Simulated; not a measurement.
Defect migration in monoclinic ZrO2 with all lengths changed by -1 %: interstitial H, charge state +1. All values below come from PBE, PAW (plane waves to 420 eV).

Cell of 96 host sites held at the strained lattice (strain from the relaxed PBE one, atoms relaxed); the Γ point alone; Fermi-Dirac width 0.01 eV, spin-restricted; finite-size errors left in. No zero-point or tunnelling terms. The charge state is imposed; whether it is stable for some Fermi level was not computed. Sites that were not tried may lie lower.

Barriers: single points on a 2×2×2 k-point mesh shifted by half a step at the bands' geometries.

The step: H moves alone to another site. Atoms about the jump, Cartesian Å from the middle of the jump, before and after:

```json
[
 {"atom": "H1", "x0": "-0.36", "y0": "0.45", "z0": "-0.92", "x1": "0.36", "y1": "-0.45", "z1": "0.92"},
 {"atom": "O2", "x0": "-0.01", "y0": "-0.35", "z0": "-1.38", "x1": "0.08", "y1": "-0.53", "z1": "-1.55"},
 {"atom": "O3", "x0": "-0.41", "y0": "-1.42", "z0": "1.10", "x1": "-0.23", "y1": "-1.23", "z1": "1.04"},
 {"atom": "Zr4", "x0": "-1.18", "y0": "-2.12", "z0": "-0.80", "x1": "-1.12", "y1": "-2.05", "z1": "-0.89"},
 {"atom": "O5", "x0": "2.44", "y0": "-0.89", "z0": "0.14", "x1": "2.42", "y1": "-0.92", "z1": "0.14"},
 {"atom": "Zr6", "x0": "1.96", "y0": "0.61", "z0": "-1.28", "x1": "1.82", "y1": "0.57", "z1": "-1.31"},
 {"atom": "O7", "x0": "0.63", "y0": "-3.03", "z0": "-0.64", "x1": "0.61", "y1": "-3.13", "z1": "-0.53"},
 {"atom": "Zr8", "x0": "-1.58", "y0": "0.11", "z0": "1.81", "x1": "-1.70", "y1": "0.20", "z1": "1.85"},
 {"atom": "Zr9", "x0": "1.35", "y0": "-2.46", "z0": "1.35", "x1": "1.47", "y1": "-2.57", "z1": "1.37"},
 {"atom": "O10", "x0": "0.61", "y0": "2.03", "z0": "-0.57", "x1": "0.61", "y1": "2.06", "z1": "-0.58"},
 {"atom": "O11", "x0": "-2.72", "y0": "-0.92", "z0": "0.15", "x1": "-2.64", "y1": "-0.92", "z1": "0.18"},
 {"atom": "O12", "x0": "0.16", "y0": "1.19", "z0": "2.05", "x1": "0.16", "y1": "1.15", "z1": "2.00"},
 {"atom": "O13", "x0": "-2.18", "y0": "1.58", "z0": "0.35", "x1": "-2.22", "y1": "1.62", "z1": "0.38"},
 {"atom": "O14", "x0": "-2.20", "y0": "-1.01", "z0": "-2.47", "x1": "-2.26", "y1": "-1.00", "z1": "-2.47"},
 {"atom": "Zr15", "x0": "-0.68", "y0": "0.16", "z0": "-3.52", "x1": "-0.68", "y1": "0.13", "z1": "-3.47"},
 {"atom": "O16", "x0": "1.98", "y0": "-1.00", "z0": "2.77", "x1": "1.99", "y1": "-1.03", "z1": "2.76"},
 {"atom": "O17", "x0": "-1.73", "y0": "1.67", "z0": "-2.26", "x1": "-1.75", "y1": "1.68", "z1": "-2.25"}
]
```

### Question
Predict the transition state.

### Answer

```csv
atom,x,y,z
H1,0.05,-0.60,-0.16
O2,0.06,-0.48,-1.35
O3,-0.24,-1.17,0.92
Zr4,-1.22,-2.15,-0.87
O5,2.46,-0.90,0.14
Zr6,1.89,0.61,-1.27
O7,0.57,-3.12,-0.55
Zr8,-1.61,0.16,1.82
Zr9,1.38,-2.48,1.35
O10,0.63,2.08,-0.55
O11,-2.69,-0.93,0.17
O12,0.12,1.27,2.10
O13,-2.21,1.61,0.39
O14,-2.22,-1.02,-2.46
Zr15,-0.69,0.15,-3.45
O16,1.99,-0.99,2.77
O17,-1.75,1.67,-2.23
```
It lies 0.38 eV above the start and 0.30 eV above the end. The saddle point's order was not checked.
